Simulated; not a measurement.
**Defect calculation: Ru vacancy + Al vacancy in RuAl (Pm-3m)**

All values below come from PBE, PAW (plane waves to 420 eV). Set-up: 54-site cell; 4×4×4 shifted k-points; start: the Ru site; Al 2.60 Å away; not converged in cell size; the relaxation kept the symmetry of the starting site; relaxed from one start, so a lower configuration may exist.

Neighbours after relaxation, in Å: of the emptied site: Al 2.55, Al 2.55, Al 2.55, Al 2.56, Al 2.56, Al 2.56, Al 2.57; of the emptied site: Ru 2.49, Ru 2.49, Ru 2.49, Ru 2.49, Ru 2.49, Ru 2.49, Ru 2.57.

Formation energies E_f are those of the neutral cell. Chemical conditions: Al-rich (Δμ(Al) = -0.84 eV, Δμ(Ru) = -0.44 eV, bounded by Al3Ru2 (I4/mmm); only phases computed here count, gases as isolated molecules at 0 K); Ru-rich (Δμ(Al) = -1.28 eV, Δμ(Ru) = 0.00 eV; only phases computed here count, gases as isolated molecules at 0 K). Reference phases: Al: fcc Al, Ru: hcp Ru.

```csv
charge,moment (μB),point group,largest move off a lattice site (Å),"E_f, Al-rich (eV)","E_f, Ru-rich (eV)"
0,not spin-polarised,C3v,0.12,4.48,4.48
```

Point groups are those of the whole cell at tolerances of 0.03 and 0.1 Å ("near" where only the looser one holds); none is given for unsettled states.

All states together cost about 27 core-minutes (a rough figure).
